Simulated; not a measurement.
Start from KBr in the rock salt structure (space group Fm-3m, No. 225; a = 6.705 Å). Axes: x, y, z lie along the cube axes.

Method: plane-wave PAW DFT at the PBE level (unnamed code 420 eV), without spin-orbit coupling.

Base values:

The valence-band top at Γ is 0.00, 0.00, 0.00 eV.

The change: compressive biaxial strain of 0.42 % in the plane normal to [111], as in epitaxy on a mismatched substrate; the out-of-plane cell vector and the atoms relax.

Question: What happens to the valence-band top at Γ and out-of-plane strain?

Answer: The valence-band top at Γ (three highest levels, from the VBM) becomes 0.00, 0.00, -0.02 eV (base: 0.00, 0.00, 0.00 eV); the out-of-plane strain is +0.41 %.

The levels and masses belong to the bands next to the band gap. Whether these cells are dynamically stable was not tested.
